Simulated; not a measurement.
Ge, response to strain

The parent structure is Ge in the diamond structure (space group Fd-3m, No. 227).

```
Ge
1.0
    0.00000     2.81109     2.81109
    2.81109     0.00000     2.81109
    2.81109     2.81109     0.00000
Ge
2
Direct
  0.00000   0.00000   0.00000
  0.25000   0.25000   0.25000
```

Cartesian axes are those of the cell as printed.

Strains are applied to the cell and any free atomic positions relax; under biaxial strain the out-of-plane vector relaxes too.

Method: Kohn–Sham DFT with the LDA functional, run with PAW and 420 eV plane waves, no spin-orbit coupling.

Notes on the quantities. pressure: mean of the normal stresses, compression positive; energy relative to the base: free energy F.

| case | pressure | energy relative to the base | shortest interatomic distance | band gap |
|---|---|---|---|---|
| base | 0.0 GPa | 0 meV/atom | 243.4 pm | zero |
| biaxial strain −3.00 %, plane normal [001], relaxed out of plane | 3.0 GPa | +18 meV/atom | 240.5 pm | zero |
| biaxial strain −2.50 %, plane normal [001], relaxed out of plane | 2.4 GPa | +12 meV/atom | 241.0 pm | zero |
| biaxial strain −1.50 %, plane normal [001], relaxed out of plane | 1.4 GPa | +4.3 meV/atom | 242.0 pm | 0.08 eV |
| biaxial strain −1.00 %, plane normal [001], relaxed out of plane | 0.9 GPa | +1.9 meV/atom | 242.5 pm | zero |
| biaxial strain −0.50 %, plane normal [001], relaxed out of plane | 0.4 GPa | +0.5 meV/atom | 243.0 pm | zero |
| biaxial strain +1.50 %, plane normal [001], relaxed out of plane | -1.2 GPa | +3.9 meV/atom | 245.0 pm | zero |
| biaxial strain +2.00 %, plane normal [001], relaxed out of plane | -1.6 GPa | +6.9 meV/atom | 245.5 pm | zero |
| biaxial strain +2.50 %, plane normal [001], relaxed out of plane | -2.0 GPa | +11 meV/atom | 246.0 pm | zero |
| biaxial strain +3.00 %, plane normal [001], relaxed out of plane | -2.3 GPa | +15 meV/atom | 246.5 pm | zero |

Stability against distortions was not tested. Gaps under 0.05 eV, about the width of the smearing, are given as zero. The zero or small gap of Ge can change with the level of theory.
